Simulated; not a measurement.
Levels about the gap of amorphous indium oxide (In₂₈O₄₂) (70 atoms in a cell of 1026 Å³, 6.29 g/cm³; zone centre alone, so wide bands show as single levels with stretches between that a denser mesh fills), at the geometry that PBE relaxed, where it gives -1.5 GPa on a denser mesh. The participation number counts the atoms over which a state spreads; weights are charges in smoothed Voronoi cells. The levels come from a single point, so bond lengths are those of that geometry. Method of the levels: PBE, scalar-relativistic without spin-orbit coupling. Sampling: the zone centre alone; Fermi-Dirac width 0.02 eV; no spin polarisation. At PBE the levels at the filled edge of the gap are localised (band-tail or defect states), and the nearest spread-out levels lie 0.6 eV apart at the zone centre. Bands disperse away from the zone centre, so this spacing is a value of this cell and of that one k-point.

The cell was made by melting and quenching with the CHGNet potential and then relaxed with DFT. O atoms were pushed apart under 1.9 Å during the dynamics, to hinder bonds among them. The hot cell started wider than the set density and was brought back towards it in steps. It is the lowest in DFT energy of 2 quenches. It is a model cell: composition and starting density were chosen by hand, and all elements were melted together. No dispersion term was used. A short ab initio anneal came between quench and relaxation. Its density started from a set value of 6.29 and ended at 6.29 g/cm³. Cooling (nominally 130 K/ps over its main leg) ran many orders faster than in experiment, which tends to leave more defects and strain. A cell of this size samples the disorder only roughly. The volume was held where the preparation left it and the shape relaxed, at a PBE pressure of -1.5 GPa (tension). Stress components on the final sampling reach 1.5 GPa.

| E - E(highest filled), eV | filling | participation number | largest on | weight O | weight In |
|---|---|---|---|---|---|
| -0.40 | filled | 15.9 | O, 3 neighbours | 0.95 | 0.05 |
| -0.37 | filled | 17.8 | O, 3 neighbours | 0.94 | 0.06 |
| -0.35 | filled | 19.4 | O, 3 neighbours | 0.95 | 0.05 |
| -0.26 | filled | 21.4 | O, 3 neighbours | 0.94 | 0.06 |
| -0.20 | filled | 8.8 | O, 3 neighbours | 0.95 | 0.05 |
| -0.15 | filled | 6.5 | O, 3 neighbours | 0.95 | 0.05 |
| 0.00 | filled | 2.8 | O, 3 neighbours | 0.95 | 0.05 |
| 0.29 | empty | 64.2 | O, 3 neighbours | 0.57 | 0.43 |
| 2.90 | empty | 30.5 | In, 4 neighbours | 0.61 | 0.39 |
| 3.06 | empty | 54.4 | In, 5 neighbours | 0.62 | 0.38 |
| 3.13 | empty | 50.2 | In, 5 neighbours | 0.62 | 0.38 |
| 3.31 | empty | 50.6 | In, 6 neighbours | 0.62 | 0.38 |
| 3.52 | empty | 50.4 | In, 5 neighbours | 0.61 | 0.39 |
| 3.60 | empty | 44.9 | In, 5 neighbours | 0.61 | 0.39 |

Most localised among these is the filled level at +0.00 eV, on a O atom, which has 3 neighbours (In 2.10 Å, In 2.11 Å, In 2.25 Å).
